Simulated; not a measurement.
Mg₂Si (Fm-3m, relaxed from the fluorite type); conventional cell a = 6.3257 Å, b = 6.3257 Å, c = 6.3257 Å, α = 90.00°, β = 90.00°, γ = 90.00°.

The run noted for some of its cells that some bands missed the eigensolver's tolerance. At this level the gap is small or closed, and a narrow smearing was used.

Problem. By how much do the lattice constants and the volume change from 300 K to 950 K (quasi-harmonic approximation, PBEsol density-functional theory (plane waves, PAW)), and how far does the bulk modulus soften?

Solution. a by 1.18 %, the volume by 3.58 %; B_T goes from 52.3 to 44.0 GPa. No phase change or melting is allowed for: the numbers belong to this structure as given.

The program is an electronic-structure code.
